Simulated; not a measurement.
Start from C in the diamond structure (space group Fd-3m, No. 227; a = 3.572 Å). Axes: x, y, z lie along the cube axes.

Method: Kohn–Sham DFT with the PBE functional, run with PAW and 420 eV plane waves, no SOC.

Base values:

| Item | Value |
|---|---|
| Valence-band top at Γ | 0.00, 0.00, 0.00 eV |

Now apply this change: tensile biaxial strain of 2.50 % in the plane normal to [001], as in epitaxy on a mismatched substrate; the out-of-plane cell vector and the atoms relax.

Question: Estimate the effect on the hole mass.

Answer: The hole mass comes out as 0.52 mₑ out of plane, 0.28 mₑ in plane (at Γ).

Question: Predict the new valence-band top at Γ.

Answer: The valence-band top at Γ (three highest levels, from the VBM) changes from 0.00, 0.00, 0.00 eV to 0.00, -0.43, -0.43 eV.

Question: What happens to the out-of-plane strain?

Answer: The out-of-plane strain comes out as -0.58 %.

Question: How does this affect the in-plane stress?

Answer: The mean in-plane stress (compression positive) is -26.1 GPa.

The levels and masses belong to the bands next to the band gap. Masses are band curvatures over ±0.01 Å⁻¹ around the edge. Stability against distortions was not tested.
